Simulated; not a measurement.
Take NbAgO₃ in the cubic perovskite structure (space group Pm-3m, No. 221; a = 3.950 Å; a cell from a computed database, its experimental status unchecked) as the base.

Now apply this change: cell and atoms relaxed at a pressure of 0.7 GPa.

Calculations: PBEsol/PAW, no spin-orbit coupling, earlier PAW set.

Base, band edges from the VBM (valence, conduction): M 0.00, 4.10; R -0.36, 3.35; X -0.18, 1.40; Γ -1.12, 1.58 eV.

Question: Give the band edges at the high-symmetry points of the new zone, measured from its valence-band maximum.

Answer: 
```
point  valence edge (eV)  conduction edge (eV)
-----  -----------------  --------------------
Γ                  -1.12                  1.59
X                  -0.18                  1.41
M                   0.00                  4.12
R                  -0.36                  3.35
```

The gap is 1.41 eV, indirect, M → X.

Load acts through the strain it causes; cell and atoms are relaxed under it. Stability against distortions was not tested. Many cubic perovskites are stable only at high temperature; tilts and polar distortions were not tested.
